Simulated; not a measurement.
Start of a relaxation of bcc V (1 1 1) on zinc-blende GaAs (1 1 1) (film strained to the substrate, started from cuts of the bulks and a machine-learned relaxation), prepared with a machine-learned potential:

```xyz
20
Lattice="4.0628 0.0000 0.0766 2.0314 3.5185 0.0419 0.5280 1.2006 25.0043" Properties=species:S:1:pos:R:3 pbc="T T T"
As     4.6944     2.0110     0.3851
As     2.1384     3.0162     3.8575
As     2.1430     0.6496     7.2382
As     4.1519     1.8140    10.6569
Ga     4.1883     1.8456     3.0099
Ga     2.1689     3.0026     6.3943
Ga     2.1436     0.6430     9.7243
Ga     3.3792     2.0759    12.9783
V      3.4098     2.0394    15.4843
V      5.4374     3.2262    14.5444
V      5.4206     3.2042    17.2789
V      1.3735     0.8595    16.2677
V      3.3552     4.3780    19.0821
V      3.3730     2.0305    18.1840
V      3.3101     2.0402    20.9409
V      5.3642     3.2092    20.0392
V      5.2931     3.2192    22.7889
V      3.2872     4.3892    21.8278
V      3.2138     4.3866    24.4978
V      3.2336     2.0444    23.7663
```

Level of theory: PBE (plane waves to 420 eV, PAW). Scalar-relativistic, without spin–orbit coupling; the runs are not spin-polarised. Its k-point mesh 9×9×1, Fermi–Dirac width 0.05 eV.

Held fixed: cell quantities a, b, gamma; free forces relaxed under 0.04 eV/Å.

Question: What does it relax into, and how much energy is released?

Answer: The energy falls by 0.287 eV, and the end has space group P1.

```xyz
20
Lattice="4.0603 -0.0001 0.1604 2.0302 3.5184 0.0820 1.0461 1.1878 24.8824" Properties=species:S:1:pos:R:3 pbc="T T T"
As     4.5068     1.9514     0.5323
As     2.3466     3.1474     3.7922
As     2.2052     0.7958     7.1246
As     4.1042     1.9697    10.5385
Ga     4.4079     1.9747     3.0649
Ga     2.2385     3.1422     6.3002
Ga     2.1067     0.7972     9.6250
Ga     4.0054     1.9718    12.9955
V      3.9090     1.9711    15.4645
V      5.9708     3.1441    14.7567
V      5.8689     3.1436    17.3403
V      1.8488     0.7987    16.1637
V      3.7676     4.3146    19.0749
V      3.8019     1.9699    18.1874
V      3.6942     1.9679    20.9626
V      5.7616     3.1414    20.0960
V      5.6546     3.1400    22.8298
V      3.6609     4.3132    21.8141
V      3.5593     4.3132    24.4080
V      3.5835     1.9678    23.7964
```
